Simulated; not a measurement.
An input (PBEsol (PAW, scalar-relativistic without spin-orbit coupling)):

Input:
```yaml
crystal:
  lattice:
    - [4.1806448946, 0, 0]
    - [0, 4.1806448946, 0]
    - [0, 0, 4.0552255478]
  atoms:
    - { symbol: Ba, position: [0, 0, 0] }
    - { symbol: Zr, position: [0.5, 0.5, 0.5] }
    - { symbol: O, position: [0.5, 0, 0.5] }
    - { symbol: O, position: [0, 0.5, 0.5] }
    - { symbol: O, position: [0.5, 0.5, 0] }
basis: { ecutwfc: 420, ecutrho_ratio: 4, xc_grid: 2, fft_grid_basis: typed }
kpoints: { mp_grid: { grid: [8, 8, 8] } }
hamiltonian:
  xc: pbesol
  dispersion: none
  pseudopotentials: { kind: paw }
scf: { occupations: { method: fermi_dirac, width: 0.05 }, convergence: { dr2_threshold: 0.0000000005 } }
relax: { f_tol: 0.005, max_steps: 50 }
output: { forces: true, stress: true }
checkpoint: { write: state.ck, write_every: 1000 }
```

### Question
Which symmetry and how many k-points will the program report, and about how many plane waves at Γ?

### Answer
Space group P4/mmm (ITA 123) with 16 operations, k-points 75 of 512, and 1357 plane waves at Γ.

### Question
And the final pressure?

### Answer
5.58 GPa (compression positive).

The cells carry an imposed strain or load. No phonon test of stability was made. The cell was made from BaZrO$_{3}$ in the cubic perovskite structure (space group Pm-3m, No. 221) by this change: uniaxial strain ε_zz = −3.00 %.
